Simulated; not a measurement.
A structure of MoS2 on MoS2 (MoS2 trigonal-prismatic (1H); facing S atop S, which symmetry holds and which is mostly a maximum against sliding) off equilibrium:

```
CELL_PARAMETERS angstrom
      3.15398     0.00000     0.00000
     -1.57699     2.73143     0.00000
      0.00000     0.00000    27.34000
ATOMIC_POSITIONS crystal
  S  0.66667 0.33333 0.32919
  Mo 0.33333 0.66667 0.38625
  S  0.66667 0.33333 0.44331
  S  0.66667 0.33333 0.55669
  Mo 0.33333 0.66667 0.61375
  S  0.66667 0.33333 0.67081
```

Level of theory: PBE+D3(BJ) (plane waves to 420 eV, PAW). Spin–orbit coupling is left out; the runs are not spin-polarised. Its k-point mesh 12×12×1, Fermi–Dirac width 0.01 eV. A dipole correction is on.

Question: What forces act on the atoms (eV/Å, in the order given)?

Answer: 
| atom | Fx | Fy | Fz |
|---|---|---|---|
| S1 | 0.000 | 0.000 | -0.142 |
| Mo2 | 0.000 | 0.000 | -0.005 |
| S3 | 0.000 | 0.000 | -0.227 |
| S4 | 0.000 | 0.000 | 0.227 |
| Mo5 | 0.000 | 0.000 | 0.005 |
| S6 | 0.000 | 0.000 | 0.142 |
